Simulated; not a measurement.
Start of a relaxation of zinc blende InSb, (001) cell, strained to GaSb -1.0% (held in plane at the lattice of GaSb strained by -1 %):

```
CELL_PARAMETERS angstrom
      4.35563     0.00000     0.00000
      0.00000     4.35563     0.00000
      0.00000     0.00000     6.93939
ATOMIC_POSITIONS crystal
  In 0.00000 0.00000 0.00000
  Sb 0.50000 0.00000 0.25000
  In 0.50000 0.50000 0.50000
  Sb 0.00000 0.50000 0.75000
```

The numbers are results of PBE (plane waves to 420 eV, PAW), not measurements. No spin–orbit coupling. Its k-point mesh 7×7×5, Fermi–Dirac width 0.01 eV.

Held fixed: cell quantities a, b, angles; free forces relaxed under 0.01 eV/Å.

**Question.** What does it relax into, and how much energy is released?

**Answer.** The energy falls by 0.021 eV, and the end has space group I-4m2, which the start had and the run cannot lower.

```
CELL_PARAMETERS angstrom
      4.35563     0.00000     0.00000
      0.00000     4.35563     0.00000
      0.00000     0.00000     7.10943
ATOMIC_POSITIONS crystal
  In 0.00000 0.00000 0.00000
  Sb 0.50000 0.00000 0.25000
  In 0.50000 0.50000 0.50000
  Sb 0.00000 0.50000 0.75000
```
